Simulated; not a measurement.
## BaS: response to strain

Take BaS in the rock salt structure (space group Fm-3m, No. 225; a = 6.3315 Å) as the base. Axes: x, y, z lie along the cube axes.

Strains are applied to the cell and any free atomic positions relax.

Computed with an electronic-structure code, PBEsol, PAW, cutoff 420 eV, spin-orbit coupling left out.

```
case                         smallest direct gap  band gap  volume per atom
---------------------------  -------------------  --------  ---------------
base                                     2.13 eV   2.04 eV         31.73 Å³
tensor shear ε_xy = +1.71 %              2.08 eV   1.99 eV         31.72 Å³
tensor shear ε_xy = +0.57 %              2.11 eV   2.02 eV         31.73 Å³
tensor shear ε_xy = +0.29 %              2.12 eV   2.03 eV         31.73 Å³
tensor shear ε_xy = +1.14 %              2.10 eV   2.01 eV         31.72 Å³
tensor shear ε_xy = +1.43 %              2.09 eV   2.00 eV         31.72 Å³
tensor shear ε_xy = +2.00 %              2.07 eV   1.98 eV         31.71 Å³
tensor shear ε_xy = +0.86 %              2.10 eV   2.02 eV         31.72 Å³
```

No phonon test of stability was made.
